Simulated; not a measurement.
**A computed series for TaSi2: point defects**

The parent structure is an 18-atom supercell of TaSi₂ (space group P6_222, No. 180; a = 4.759 Å, c = 6.561 Å) at its relaxed geometry.

One neutral defect a cell, atoms relaxed at fixed cell.

All numbers come from PBEsol, no SOC.

```csv
case,pressure,largest displacement of a host atom from its site in the perfect cell
perfect supercell,0.0 GPa,–
"Si vacancy, unshaken start",-1.5 GPa,0.13 Å
Ta on a Si site (antisite),6.3 GPa,0.12 Å
Si interstitial (started 1.71 Å from the nearest host atom),14.6 GPa,0.66 Å
Ta vacancy,-3.2 GPa,…
W on a Ta site,…,0.02 Å
```

Question: What belongs in the blanks?

Answer: 
- Ta vacancy, largest displacement of a host atom from its site in the perfect cell: 0.15 Å
- W on a Ta site, pressure: -2.3 GPa

In so small a cell the defect repeats every few ångströms: this is an ordered compound, not a dilute defect. The Si vacancy started with the host atoms on their perfect sites, in a cell that had no symmetry left to hold (P1); the others started slightly shaken. All final runs are without spin polarisation. An odd electron count without spin: Ta7Si11, Ta5Si12 and Ta5WSi12.
